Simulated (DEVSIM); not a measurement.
Structure: Ru/Ta2O5/p-GaAs capacitor, at 300 K.

| layer (left to right) | material | thickness (nm) | Na (cm⁻³) |
|---|---|---|---|
| 1 | Ta2O5 | 14.0 | - |
| 2 | GaAs | 2100 | 9.3e16 |

Metal gate on the left, work function 4.7 eV. Fixed charge at the semiconductor interface 0 cm⁻² (in units of +e); no interface traps.

Constants are typed, rounded textbook-type inputs, not results; the design itself was drawn at random and stands for no fabricated device. Values at 300 K; Nc and Nv go as T^1.5, mobilities as T to minus their exponent, the gap by Varshni's rule with the affinity fixed.

| parameter | Ta2O5 | GaAs |
|---|---|---|
| gap (eV) | 4.4 | 1.424 |
| affinity (eV) | 3.3 | 4.07 |
| permittivity | 24 | 12.9 |
| Nc (cm⁻³) | - | 4.7e17 |
| Nv (cm⁻³) | - | 9e18 |
| Varshni α (eV/K) | - | 0.000541 |
| Varshni β (K) | - | 204 |

Simulated with DEVSIM: 1D Poisson equation in equilibrium, Boltzmann statistics, complete ionisation; no quantum confinement or tunnelling. Metal contacts follow the ideal Schottky-Mott rule: no Fermi-level pinning, no interface dipoles.

Base results: minimum of the low-frequency capacitance (μF/cm²) 0.0832; flat-band voltage (V) -0.68; capacitance of the dielectric stack (μF/cm²) 1.52.

What follows from this one change: gate work function 4.7 → 4.55 eV?

minimum of the low-frequency capacitance little changed (0.0842 μF/cm²); flat-band voltage -0.68 → -0.83 V; capacitance of the dielectric stack little changed (1.52 μF/cm²).

What follows from this one change: temperature 300 → 450 K?

minimum of the low-frequency capacitance 0.0832 → 0.0943 μF/cm²; flat-band voltage -0.68 → -0.52 V; capacitance of the dielectric stack little changed (1.52 μF/cm²).

What follows from this one change: substrate doping 9.3e+16 → 4.6e+15 cm^-3?

minimum of the low-frequency capacitance 0.0832 → 0.0209 μF/cm²; flat-band voltage -0.68 → -0.60 V; capacitance of the dielectric stack little changed (1.52 μF/cm²).

What follows from this one change: interface trap density 0 → 1e+12 cm^-2 eV^-1?

minimum of the low-frequency capacitance 0.0832 → 0.214 μF/cm²; flat-band voltage -0.68 → -0.74 V; capacitance of the dielectric stack little changed (1.52 μF/cm²).

What follows from this one change: Ta2O5 thickness 0.014 → 0.0077 μm?

minimum of the low-frequency capacitance 0.0832 → 0.0861 μF/cm²; flat-band voltage little changed (-0.68 V); capacitance of the dielectric stack 1.52 → 2.76 μF/cm².
